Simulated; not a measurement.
Si under load (space group R-3m), r2SCAN with spin-orbit coupling, rigid bands run with an electronic-structure code. Condition of this run: biaxial stress in (111) of -1.8 GPa (compression positive) (the target of the relaxation). Band gap 0.70 eV, N_c = 3.23e19 cm⁻³ and N_v = 7.36e18 cm⁻³ at 300 K, direction-averaged conductivity masses of 0.287 mₑ (electrons) and 0.292 mₑ (holes). Take k_BT = 0.02585 eV.

Problem. What thermal injection velocity √(2k_BT/πm) limits a ballistic channel?

Solution. 1.00e7 cm/s for electrons and 9.96e6 cm/s for holes, a ratio of √(m_h/m_e) = 1.01, for dilute carriers and the averaged masses. Under this load the hole mass depends strongly on direction, so the hole velocity in a real channel depends on its orientation.

Problem. What built-in voltage has an abrupt junction with N_A = 1e16 and N_D = 1e17 cm⁻³, all dopants ionised?

Solution. V_bi = E_g/e − (k_BT/e) ln(N_c N_v/(N_A N_D)) = 0.70 − 0.02585 × 12.38 = 0.38 V, for the computed gap.

Problem. Find the intrinsic carrier density and the intrinsic Fermi level.

Solution. n_i = √(N_c N_v) exp(−E_g/2k_BT) = 1.54e19 × exp(−13.54) = 2.0e13 cm⁻³. The level lies (k_BT/2) ln(N_v/N_c) = -19 meV from mid-gap (positive towards the conduction band). Each 0.1 eV added to the gap lowers n_i by a factor of 6.9.

Rigid bands with the computed gap; masses take one relaxation time for all states. Geometry: cell and atoms relaxed with PBEsol.
